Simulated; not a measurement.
**Hypothetical Pm-3n GaAs: pressure 7.5 GPa**

Start from GaAs (space group Pm-3n, No. 223; a = 6.9822 Å; a hypothetical phase, not in the database extracts checked).

It is then changed as follows: cell and atoms relaxed at a pressure of 7.5 GPa.

Computed with Kohn–Sham DFT with the PBEsol functional, run with PAW and 420 eV plane waves, without spin-orbit coupling. Γ-centred 4×4×4 mesh, Fermi–Dirac width 0.05 eV.

Volume per atom: 25.39 Å³ (base 28.37 Å³)
Density: 4.73 g/cm³ (base 4.23 g/cm³)
Lattice parameter a: 6.729 Å (base 6.982 Å)
Enthalpy H = E + PV relative to the base's energy: +1.25 eV/atom
Band gap: 0.56 eV (base 0.28 eV)
Gap character: indirect, Γ → Γ–X (67 % along) (base direct at Γ)
Smallest direct gap: 0.74 eV (base 0.28 eV)
Width of the top valence band: 1.97 eV (base 1.66 eV)
Electron mass: 0.94 mₑ along k, 0.29 mₑ across (off the special points)

Final structure:

```xyz
12
Lattice="6.7286 0.0000 0.0000 0.0000 6.7286 0.0000 0.0000 0.0000 6.7286" Properties=species:S:1:pos:R:3 pbc="T T T"
Ga     1.6821     0.0000     3.3643
Ga     3.3643     1.6821     0.0000
Ga     3.3643     5.0464     0.0000
Ga     5.0464     0.0000     3.3643
Ga     0.0000     3.3643     5.0464
Ga     0.0000     3.3643     1.6821
As     1.6821     3.3643     0.0000
As     0.0000     1.6821     3.3643
As     0.0000     5.0464     3.3643
As     5.0464     3.3643     0.0000
As     3.3643     0.0000     5.0464
As     3.3643     0.0000     1.6821
```

Load acts through the strain it causes; cell and atoms are relaxed under it. Effective masses come from finite differences of ±0.01 Å⁻¹. Along k means along the line from Γ to the band edge. No phonon test of stability was made. No other phases were tried under pressure. A zero or small gap of GaAs can be the functional's error rather than a property of the material.
